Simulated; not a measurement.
For Zr3Si (model structure, started from the D03 type, Fm-3m, No. 225, 4 atoms in the cell), PBEsol (PAW) gives:

| Property | Value |
|---|---|
| lattice parameter a | 6.743 Å |
| enthalpy of formation | -0.237 eV/atom |

Question: What does PBE-D3(BJ) (PAW) give for the same quantities?

Answer: 
- lattice constant a: 6.733 Å (falls by 0.1 %)
- formation enthalpy: -0.241 eV/atom (moves by -0.004 eV/atom)

Changes are worked out from the printed values.

Unless a cell is named, each level is at its own relaxed cell (PBEsol 19.16, PBE-D3(BJ) 19.08 Å³/atom).

The program's density-functional and Hartree–Fock values are scalar-relativistic unless marked +SOC, with PAW data made under PBE.

A model structure was made by putting elements into a prototype or built by hand; it is no filed structure, need not be a known phase, and can be a saddle point held by its symmetry.
